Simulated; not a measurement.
The complex Ru vacancy + C interstitial in hcp Ru (the Ru site; off centre in the vacancy) and its isolated parts, neutral cells.

Level of theory: PBE, PAW (plane waves to 420 eV). Details: 48-site cell; 4×4×4 shifted k-points; energies good to tenths of an eV; the relaxation kept the symmetry of the starting site; flagged in the runs: for some of the defects a host that isn't quite at rest in this cell.

```csv
defect,charge,"E_f, elements as references (eV)"
Ru vacancy,0,2.78
C interstitial [started at void with 6Ru nearest],0,1.70
Ru vacancy + C interstitial,0,3.58
```

Binding energy, the parts less the complex: 2.78 + 1.70 − (3.58) = 0.90 eV, bound.
